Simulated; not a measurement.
For GaSe (R3m, No. 160, 4 atoms in the primitive cell; a and c are those of the hexagonal cell, three times as large; start mp-11342; a measured phase of this formula has another space group), PBE-D4 (plane waves, PAW) gives:

| Quantity | Result |
|---|---|
| lattice parameter a | 3.762 Å |
| c axis length | 23.566 Å |

What does HSE06 (plane waves, PAW) give for the same quantities?


- lattice constant a: 3.778 Å (rises by 0.4 %)
- lattice parameter c: 26.590 Å (rises by 13 %)

This GaSe is layered, with the layers stacked along c and held together mostly by dispersion. PBE-D4 includes a dispersion term and HSE06 here has none, so its layers sit too far apart; the long c is no sign of what exact exchange does to the bonds.

Changes are worked out from the printed values.

Unless a cell is named, each level is at its own relaxed cell (PBE-D4 24.07, HSE06 27.40 Å³/atom).

Caveats: the relaxation could not lower the start's symmetry, so the cell can be a saddle point above a distorted one (PBE-D4, HSE06). The program's density-functional and Hartree–Fock values are scalar-relativistic unless marked +SOC, with PAW data made under PBE.

A start named mp-… is a Materials Project structure, which need not be a measured phase.
